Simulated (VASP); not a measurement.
MgO: band gap against strain

MgO (rock salt, Fm-3m, 9.227 Å³/atom and stress up to 0.22 GPa in the relaxed cell, cube axes along x, y and z) under an equal strain ε along x and y, with z held. r2SCAN in VASP (plane waves, PAW), 600 eV, 12×12×12 Γ-centred mesh, Gaussian smearing 0.05 eV; ions are relaxed, or left where forces stay under 0.02 eV/Å, within the symmetry of each cell. Gaps are the smallest on the run's k-mesh, which can miss an edge that lies off it, without spin-orbit coupling; in all rows the valence edge lies at Γ and the conduction edge at Γ.

Here s stands for strain and Eg for gap.

```
strain (%)  gap (eV)
----------  --------
0.00           5.732
0.50           5.627
1.00           5.522
1.50           5.419
3.00               ?
```

Fit Eg against s with a straight line, and predict the withheld value at s = 3.00.

Means: s 0.75000, Eg 5.5750. About the means, the sum of products is -0.26100 and the sum of squares of s is 1.2500; the slope is their ratio. Least squares gives Eg = 5.7316 - 0.20880·s. Residuals (row less fit): 0.0004, -0.0002, -0.0008, 0.0006; standard error 0.0008 (degrees of freedom: 2). Over these rows the gap moves by -20.88 ± 0.07 eV per unit strain. At the withheld row, Eg = 5.7316 - 0.20880 × 3.0 = 5.1052 eV. The calculation gives 5.118 eV, 0.0128 eV above the prediction (2.1 % of the range of Eg with the withheld row included). The row lies outside the fitted rows, so this is an extrapolation. From the scatter of the fitted rows alone, a prediction at this place has a standard error of 0.0018 eV, so the miss is 7.1 times that.

A polynomial of degree 2 through the 6 other runs of the series gives 5.117 there, so most of the miss is curvature that the fit leaves out. Rows are the converged runs of the series near zero and its far end; series whose fitted rows scatter by over a few per cent of the range, as at a crossing or softening among them, aren't shown in this form, nor equations of state whose B0' disagrees with the runs' pressures. Most that stay on the fit to the last digits aren't either.
